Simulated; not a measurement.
Cell and atoms of amorphous Al$_{32}$O$_{48}$:

```xyz
80
Lattice="9.4289 -0.2927 -0.0134 -0.2927 9.6308 -0.1830 -0.0134 -0.1830 9.7393" Properties=species:S:1:pos:R:3 pbc="T T T"
Al     5.5359     5.1541     6.2833
Al     8.1977     6.6158     3.4252
Al     8.0635     8.7560     5.7767
Al     4.2927     2.1918     6.1824
Al     3.4563     3.9623     8.3890
Al     6.6570     3.5257     3.9666
Al     1.4311     3.8467     5.9970
Al     5.9680     2.6405     8.6258
Al     8.9145     3.9372     8.9284
Al     3.3286     4.5701     3.1880
Al     5.3201     7.8334     6.3545
Al     1.3929     2.0877     8.1969
Al     2.0843     7.1179     1.9651
Al     5.4634     5.9236     2.1390
Al     2.2023     2.1967     3.9712
Al     4.3457     6.9700     8.9796
Al     1.6145     9.2998     9.0657
Al     0.2272     9.2530     2.0996
Al     5.9180    -0.0678     8.4202
Al     8.5250     5.5324     6.1459
Al    -0.0848     7.1181     9.2596
Al     3.9188     9.0882     1.3881
Al     8.5189     1.3781     0.4863
Al     2.1666    -0.0573     6.1547
Al     8.9261     1.3650     4.0926
Al     3.2847     2.4513     0.8022
Al     2.0600     6.7350     6.9325
Al     3.7175     7.7076     4.2436
Al     6.7148     8.5018     1.2694
Al     6.0925     0.5859     4.1228
Al     6.8548     5.7947     8.9740
Al     0.1096     4.7500     1.8405
O      7.6180     2.2328     3.3214
O      7.7718     0.0644     4.5760
O      2.1551     3.1518     9.4798
O      9.0093     3.0614     0.7993
O      3.0496     2.8684     2.4913
O      5.6916    -0.0395     2.4852
O      0.2059     3.3383     7.5766
O      8.4706     5.7294     7.8960
O      2.8650     3.9171     4.7578
O      5.5369     2.2001     4.8143
O      5.8446     6.3190     7.6054
O      3.0632     1.1730     5.1888
O      8.3048     4.9021     3.0425
O      6.9796     1.2318     9.2909
O      8.1232     7.0116     5.2096
O      0.1831     5.7079     0.3047
O      2.6368     2.9954     7.0512
O      6.7635     8.7744     6.9867
O      4.6954     6.4207     5.3883
O      3.2280     7.5522     0.5818
O      5.3924     5.9980     0.3595
O      0.4941     0.9233     9.3044
O      7.6890     7.3860     0.0531
O      2.4231     7.8777     5.5756
O      2.4123     0.5899     7.7951
O      4.9372     3.7556     7.1442
O      3.2229     0.6747     0.6625
O      3.8659     6.3440     2.9292
O      5.3759     4.3911     3.0256
O      0.9615     1.0723     3.1527
O      6.7016     7.1522     2.5651
O      5.4036     8.7204     0.0346
O      2.8373     8.5748     2.8508
O      0.2408     7.6868     2.9081
O      0.6225     2.8330     4.8092
O      1.7452     5.3164     2.3731
O      1.1230     7.7593     8.0512
O      0.8982     8.4488     0.6744
O      5.2231     1.3523     7.5376
O      7.0818     4.5561     5.5174
O      4.5779     3.0938     9.6459
O      3.1482     5.7378     8.0369
O      4.2305     8.3003     7.6800
O      7.1111     3.9786     8.9191
O      8.3794     0.0072     1.6604
O      0.4576     0.1756     6.0083
O      4.9589     8.8617     4.8723
O      0.9053     5.5624     6.0870
```

The numbers are results of PBE, scalar-relativistic without spin-orbit coupling (plane waves to 420 eV, PAW), not measurements.

Preparation: random packing, a CHGNet melt and quench, and a DFT relaxation. O atoms were pushed apart under 1.9 Å during the dynamics, to hinder bonds among them. The hot cell started wider than the set density and was brought back towards it in steps. It is the lowest in DFT energy of 2 quenches. It is a model cell: composition and starting density were chosen by hand, and all elements were melted together. No dispersion term was used. Its density started from a set value of 3.04 and ended at 3.07 g/cm³. The simulated quench (nominally 280 K/ps over its main leg) is rapid and tends to freeze in more defects than a deposited or slowly cooled glass has. A cell of this size samples the disorder only roughly. Volume and shape were free in the relaxation.

Bonds are counted up to Al-Al 2.66 Å, Al-O 2.44 Å, O-O 1.58 Å. Two cations that share two anions don't count as bonded, nor two that share one unless they lie closer than Al-Al 2.59 Å.

Give the coordination numbers, mean bond lengths and angles.


* **Mean coordination of Al by anions**: 4.69 (12 with 4, 18 with 5, 2 with 6)
* **Mean coordination of O**: 3.12 (1 with 2, 40 with 3, 7 with 4)
* **Mean Al-O bond**: 1.862 Å (spread 0.109 Å, 150 counted)
* **Bond angle at Al**: mean 106.8°, spread 23.5°
* **Bond angle at O**: mean 114.5°, spread 18.3°

List the pairs of like atoms that count as bonded by the rules above.

There are none by these rules.
